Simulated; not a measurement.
Base system: Mg2Si (space group Fm-3m, No. 225).

```yaml
crystal:
  lattice:
    - [0.00000, 3.16274, 3.16274]
    - [3.16274, 0.00000, 3.16274]
    - [3.16274, 3.16274, 0.00000]
  atoms:
    - { symbol: Si, position: [0.00000, 0.00000, 0.00000] }
    - { symbol: Mg, position: [0.25000, 0.25000, 0.25000] }
    - { symbol: Mg, position: [0.75000, 0.75000, 0.75000] }
```

Levels (PAW, earlier PAW set): PBEsol (420 eV, no spin-orbit coupling); r2SCAN (500 eV, spin-orbit coupling left out).

Its gap is 0.12 eV with PBEsol and 0.44 eV with r2SCAN.

The change: every lattice vector is stretched by 5.53 %, atoms relaxed at fixed cell.

With PBEsol the gap becomes 0.19 eV.

Question: If the r2SCAN correction stayed the same, what would the r2SCAN gap be, and what does the r2SCAN run give?

Answer: A rigid correction of +0.32 eV gives 0.51 eV. The r2SCAN run gives 0.53 eV, so the two effects roughly add.

Single points use the geometry relaxed with PBEsol. The cells carry an imposed strain or load. Stability against distortions was not tested. A zero or small gap of Mg2Si can be the functional's error rather than a property of the material.
